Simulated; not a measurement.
# hypothetical GeS-type monolayer SnO: band-edge transport data

Data:

```
CELL_PARAMETERS angstrom
      3.36182     0.00000     0.00000
      0.00000     5.02666     0.00000
      0.00000     0.00000    18.40063
ATOMIC_POSITIONS crystal
  Sn 0.75000 0.76765 0.56378
  Sn 0.25000 0.26765 0.43622
  O  0.25000 0.60695 0.50473
  O  0.75000 0.10695 0.49527
```

The numbers are results of HSE06, rigid bands (plane waves, PAW, scalar-relativistic), not measurements. Cell: a hypothetical puckered GeS-type sheet (Pmn2_1), not the litharge-type layer of known SnO; cell and atoms relaxed with PBE.

```
Item                                                           Result
----------------------------------------------  ---------------------
band gap                                                      3.44 eV
electron conductivity mass (300 K, dilute)       0.35 (x), 7.2 (y) mₑ
hole conductivity mass (300 K, dilute)          1.11 (x), 1.67 (y) mₑ
effective density of states N_c (300 K)                   4.0e13 cm⁻²
effective density of states N_v (300 K)                   3.0e13 cm⁻²
Seebeck coefficient, n-type 1.8e12 cm⁻², 300 K              -435 μV/K
Seebeck coefficient, p-type 1.8e12 cm⁻², 300 K               410 μV/K
```

Rigid bands; masses and Seebeck coefficients take one relaxation time τ for all states and one kind of carrier; polarons and phonon drag are left out. Spin-orbit coupling is left out; where it splits the top of the valence band, N_v and the p-type Seebeck coefficient come out somewhat high without it. Geometry: cell and atoms relaxed with PBE.
